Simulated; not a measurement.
ZnTe under load (space group F-43m), the program with PBEsol with spin-orbit coupling, rigid bands. Condition of this run: hydrostatic pressure -2 GPa (the target of the relaxation). Band gap 0.75 eV, N_c = 4.86e17 cm⁻³ and N_v = 1.60e19 cm⁻³ at 300 K, conductivity masses of 0.0753 mₑ (electrons) and 0.495 mₑ (holes). Take k_BT = 0.02585 eV.

Task: A film of it is 5 nm thick. Estimate the confinement energies in an infinite well.

Result: ħ²π²/(2m t²) = 0.376 eV·nm²/(m/mₑ × t²) gives 200 meV for electrons and 30.4 meV for holes, so the gap would widen to about 0.98 eV. Finite barriers and nonparabolic bands lower this, and with several valleys or bands the heaviest mass along the normal sets the lowest level, not this average.

Task: What thermal injection velocity √(2k_BT/πm) limits a ballistic channel?

Result: 1.96e7 cm/s for electrons and 7.65e6 cm/s for holes, a ratio of √(m_h/m_e) = 2.56, for dilute carriers.

Task: Find the intrinsic carrier density and the intrinsic Fermi level.

Result: n_i = √(N_c N_v) exp(−E_g/2k_BT) = 2.79e18 × exp(−14.51) = 1.4e12 cm⁻³. The level lies (k_BT/2) ln(N_v/N_c) = 45 meV from mid-gap (positive towards the conduction band). Each 0.1 eV added to the gap lowers n_i by a factor of 6.9.

Rigid bands with the computed gap; masses take one relaxation time for all states.
